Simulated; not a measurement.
Starting structure for the (210) surface of diamond in its 1x1 cell, relaxed from an ideal cut (the real face may reconstruct), outermost plane spacing 0.40 Å in the ideal cut.

```
CELL_PARAMETERS angstrom
      3.57155     0.00000     0.00000
     -1.78577     3.99311     0.00000
      0.00000     0.00000    27.50000
ATOMIC_POSITIONS crystal
  C  0.90000 0.30000 0.29671
  C  0.30000 0.60000 0.31123
  C  0.20000 0.90000 0.32576
  C  0.60000 0.20000 0.34028
  C  0.50000 0.50000 0.35480
  C  0.90000 0.80000 0.36932
  C  0.80000 0.10000 0.38384
  C  0.20000 0.40000 0.39836
  C  0.10000 0.70000 0.41288
  C  0.50000 0.00000 0.42740
  C  0.40000 0.30000 0.44192
  C  0.80000 0.60000 0.45644
  C  0.70000 0.90000 0.47096
  C  0.10000 0.20000 0.48548
  C  0.00000 0.50000 0.50000
  C  0.40000 0.80000 0.51452
  C  0.30000 0.10000 0.52904
  C  0.70000 0.40000 0.54356
  C  0.60000 0.70000 0.55808
  C  0.00000 0.00000 0.57260
  C  0.90000 0.30000 0.58712
  C  0.30000 0.60000 0.60164
  C  0.20000 0.90000 0.61616
  C  0.60000 0.20000 0.63068
  C  0.50000 0.50000 0.64520
  C  0.90000 0.80000 0.65972
  C  0.80000 0.10000 0.67424
  C  0.20000 0.40000 0.68877
  C  0.10000 0.70000 0.70329
```

The numbers are results of PBE (plane waves to 420 eV, PAW), not measurements.

Slab: 29 atoms, 11.2 Å thick at the start; k 8x7x1, smearing 0.025 eV, dipole-corrected; all atoms relaxed; symmetry of the start imposed; no spin, no spin-orbit, no U.

Task: Which atoms move most when this structure relaxes, how far, and what energy is gained?

Result: the energy falls by 3.12 eV. Moves over a fifth of the largest (Å, atoms counted from 1):

| atom | Δx | Δy | Δz |
|---|---|---|---|
| C1 | 0.25 | -0.14 | 0.23 |
| C29 | 0.25 | 0.14 | -0.23 |
| C2 | -0.15 | -0.09 | 0.08 |
| C28 | -0.15 | 0.09 | -0.08 |
| C3 | -0.07 | 0.05 | 0.02 |
| C27 | -0.07 | -0.05 | -0.02 |

Path of the relaxation:

```json
[
 {"step": "1", "E − E_final (eV)": "3.117", "largest force component (eV/Å)": "5.269"},
 {"step": "2", "E − E_final (eV)": "0.773", "largest force component (eV/Å)": "2.908"},
 {"step": "3", "E − E_final (eV)": "0.149", "largest force component (eV/Å)": "1.425"},
 {"step": "4", "E − E_final (eV)": "0.020", "largest force component (eV/Å)": "0.384"},
 {"step": "6", "E − E_final (eV)": "0.002", "largest force component (eV/Å)": "0.111"},
 {"step": "8", "E − E_final (eV)": "0.000", "largest force component (eV/Å)": "0.018"}
]
```
